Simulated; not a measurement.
A geometry from early in the relaxation of the (100) surface of zinc-blende CuI in its 1x1 cell (cut with top plane Cu, bottom plane Cu), relaxed from an ideal cut (the real face may reconstruct), outermost plane spacing 1.52 Å in the ideal cut (one of several cuts of this face), with 1 Cu a cell over the bulk's ratio.

```yaml
crystal:
  lattice:
    - [4.29921, 0.00000, 0.00000]
    - [0.00000, 4.29921, 0.00000]
    - [0.00000, 0.00000, 28.50000]
  atoms:
    - { symbol: Cu, position: [0.50000, 0.50000, 0.28667] }
    - { symbol: I, position: [0.50000, 0.00000, 0.34000] }
    - { symbol: Cu, position: [0.00000, 0.00000, 0.39333] }
    - { symbol: I, position: [0.00000, 0.50000, 0.44667] }
    - { symbol: Cu, position: [0.50000, 0.50000, 0.50000] }
    - { symbol: I, position: [0.50000, 0.00000, 0.55333] }
    - { symbol: Cu, position: [0.00000, 0.00000, 0.60667] }
    - { symbol: I, position: [0.00000, 0.50000, 0.66000] }
    - { symbol: Cu, position: [0.50000, 0.50000, 0.71333] }
```

Slab: 9 atoms, Cu5I4, 12.2 Å thick at the start; k 6x6x1, smearing 0.025 eV, dipole-corrected; one frame; held to the start's symmetry, so lower structures may exist; spin-polarised from one start with parallel moments (other orders not tried), no spin-orbit, no U.

Task: Which of the free atoms feel forces over three tenths of the largest with PBE, and what are they?

Result: 

```tsv
atom	Fx (eV/Å)	Fy	Fz
I2	0.00	0.00	-0.46
I8	0.00	0.00	0.46
Cu1	0.00	0.00	0.40
Cu9	0.00	0.00	-0.40
```
